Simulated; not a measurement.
**SnTe: energy against strain**

SnTe (rock salt, Fm-3m, 32.911 Å³/atom at rest, cube axes along x, y and z) under a strain ε along a cube axis (axis z), the other axes held. PBE in a plane-wave DFT program (PAW, default set), 420 eV, 13×13×13 Γ-centred mesh, Fermi-Dirac smearing 0.05 eV; ions are relaxed within the symmetry of each cell.

Here s stands for strain and y for E less E0.

| strain (%) | E less E0 (meV/atom) |
|---|---|
| -3.00 | ? |
| -1.50 | 2.86 |
| -1.00 | 1.25 |
| -0.50 | 0.31 |
| 0.00 | 0.00 |
| 0.50 | 0.28 |
| 1.00 | 1.12 |
| 1.50 | 2.48 |

Q: Using a parabola, estimate the missing y at s = -3.00 from the other rows, showing the fit.

A: Least squares gives y = -0.001 - 0.1021·s + 1.1871·s². Residuals (row less fit): 0.037, -0.038, -0.037, 0.001, 0.035, 0.036, -0.037; standard error 0.045 (degrees of freedom: 4). Twice the quadratic coefficient over the volume, 2 × 1.1871 meV × 10⁴ × 0.1602 / 32.911 Å³, is the elastic constant C11 = 116 ± 1.9 GPa. At the withheld row, y = -0.001 - 0.1021 × (-3.0) + 1.1871 × (-3.0)² = 10.989 meV/atom. The calculation gives 12.14 meV/atom, 1.151 meV/atom above the prediction (9.5 % of the range of y in the table). The row lies outside the fitted rows, so this is an extrapolation. From the scatter of the fitted rows alone, a prediction at this place has a standard error of 0.172 meV/atom, so the miss is 6.7 times that.

One order more, fitted to all 13 runs of the series, follows each within 0.01, so the miss is the next term of a smooth law. This level leaves no gap over 0.05 eV at strain -1.50, -1.00, -0.50, where the mesh may be coarse. SnTe stands in this structure, which distorts at low temperature. Rows are the converged runs of the series near zero and its far end; series whose fitted rows scatter by over a few per cent of the range, as at a crossing or softening among them, aren't shown in this form. Most that stay on the fit to the last digits aren't either.
